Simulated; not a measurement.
**PbSe, response to strain**

The parent structure is PbSe in the rock salt structure (space group Fm-3m, No. 225; a = 6.218 Å). Axes: x, y, z lie along the cube axes.

Strains are applied to the cell and any free atomic positions relax.

Level of theory: Kohn–Sham DFT with the PBE functional, run with PAW and 420 eV plane waves, no SOC.

Notes on the quantities. energy relative to the base: free energy F.

```csv
variant,band gap,energy relative to the base,smallest direct gap,volume per atom
base,0.43 eV,0 meV/atom,0.43 eV,30.05 Å³
tensor shear ε_xy = +1.43 %,0.31 eV,+1.3 meV/atom,0.42 eV,30.04 Å³
tensor shear ε_xy = +0.29 %,0.41 eV,+0.1 meV/atom,0.43 eV,30.05 Å³
tensor shear ε_xy = +2.00 %,0.25 eV,+2.6 meV/atom,0.41 eV,30.04 Å³
tensor shear ε_xy = +1.71 %,(withheld),(withheld),0.42 eV,30.04 Å³
tensor shear ε_xy = +0.57 %,0.38 eV,+0.2 meV/atom,0.43 eV,30.05 Å³
tensor shear ε_xy = +1.14 %,0.33 eV,+0.8 meV/atom,0.42 eV,30.04 Å³
tensor shear ε_xy = +0.86 %,0.36 eV,+0.5 meV/atom,0.43 eV,30.05 Å³
```

Task: Complete the table.

Result: 
- tensor shear ε_xy = +1.71 %, band gap: 0.28 eV
- tensor shear ε_xy = +1.71 %, energy relative to the base: +1.9 meV/atom

Spin-orbit coupling, missing from these scalar runs, strongly narrows the gap of PbSe, by an amount comparable with the gaps shown, so their absolute values shouldn't be set against measurement. Stability against distortions was not tested.
